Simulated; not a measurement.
ZnSnP₂ (I-42d), the program with PBEsol, rigid bands: N_v = 3.32e19 cm⁻³ at 300 K and a hole conductivity mass of 0.401 mₑ along z (a = (-2.81, 2.81, 5.64) Å; b = (2.81, -2.81, 5.64) Å; c = (2.81, 2.81, -5.64) Å).

For 1e17 holes per cm³ at 300 K, place the Fermi level, estimate the Seebeck coefficient of a parabolic band with constant τ, and give mobility and conductivity for τ = 10 fs.

The level lies k_BT ln(N_v/p) = 0.150 eV above the valence-band maximum. S ≈ +(k_B/e)[ln(N_v/p) + 5/2] = 716 μV/K, against 726 μV/K from the full bands (mean over directions). μ = eτ/m = 43.9 cm²/(V·s) and σ = peμ = 0.703 S/cm. τ is assumed, not computed.

Band transport and this doping are assumed; polarons and phonon drag are left out. Spin-orbit coupling is left out; where it splits the top of the valence band, N_v and the p-type Seebeck coefficient come out somewhat high without it.

Computed structure, not matched to a measured one here, so possibly hypothetical: ZnSnP2 (I-42d).
